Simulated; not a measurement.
A geometry from early in the relaxation of Li on the 1x1 (101) surface of tetragonal HfO2 (a metastable polymorph) (cut with top plane O), one in a 1x1 cell, started at the site 'top Hf'.

Host crystal: tetragonal HfO2, with a band gap (PBE, scalar-relativistic without spin-orbit coupling).

```xyz
19
Lattice="3.6044 0.0000 0.0000 0.0000 6.3798 0.0000 0.0000 0.0000 27.0000" Properties=species:S:1:pos:R:3 pbc="T T T"
O      1.8022     3.1786     9.7183
O      0.0000     0.3987     9.8916
Hf     0.0000     4.3219    10.6690
Hf     1.8022     1.2825    10.5172
O      1.8022     5.2749    11.1815
O      0.0000     2.4889    11.5079
O      1.8022     1.0607    12.6196
O      0.0000     4.6421    12.8574
Hf     0.0000     2.2520    13.5836
Hf     1.8022     5.5521    13.4164
O      1.8022     3.1620    14.1426
O      0.0000     0.3636    14.3804
O      1.8022     5.3152    15.4921
O      0.0000     2.5292    15.8185
Hf     0.0000     0.1418    16.4828
Hf     1.8022     3.4823    16.3310
O      1.8022     1.0256    17.1085
O      0.0000     4.6255    17.2817
Li     0.0000     0.1418    19.6017
```

Model: 19-atom slab, 7.6 Å thick at the start under the adsorbate (thin: gaps and levels are the slab's own), 6x3x1 mesh, Fermi-Dirac 0.01 eV, dipole correction, one frame; start symmetry kept, larger cells not searched; spin-polarised, no spin-orbit, no U, no dispersion correction.

Question: Which of the free atoms feel forces over three tenths of the largest with PBE, and what are they? Held atoms (counted from 1): 1, 2, 3, 4, 5, 6, 7, 8.

Answer: 

| atom | Fx (eV/Å) | Fy | Fz |
|---|---|---|---|
| Hf15 | 0.00 | 0.00 | -0.51 |
| Li19 | 0.00 | -0.12 | 0.35 |
| O18 | 0.00 | 0.11 | 0.21 |
